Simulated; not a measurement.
AlCl₃ (C2/m, No. 12) was calculated with r²SCAN (PAW).

Settings: plane-wave cutoff 560 eV, 8×8×6 k mesh (along the axes of the cell as run), Fermi–Dirac smearing 0.01 eV, scalar-relativistic PAW data made under PBE.

Properties against volume:

Shape and atoms are relaxed at each volume.

| V (Å³/atom) | P (GPa) | direct gap at Γ (eV) | smallest gap on the k mesh (eV) |
|---|---|---|---|
| 22.427 | 0.56 | 6.390 | 5.870 |
| 22.894 | 0.24 | 6.391 | 5.919 |
| 23.362 | 0.00 | 6.387 | 5.965 |
| 23.829 | -0.16 | 6.380 | 6.007 |
| 24.296 | -0.27 | 6.373 | 6.047 |

The fundamental gap (5.96 eV at the equilibrium volume, with added k points) lies elsewhere than Γ–Γ.

Note: for a layered or molecular solid the relaxed cell lies over 5 % above the published volume, where the minimum can be shallow; the cell comes from a level without a dispersion term, which matters for the spacing of layers, chains or molecules; the volume lies 6 % above that of the published cell; the bulk modulus comes from volumes at which shape and atoms were relaxed.
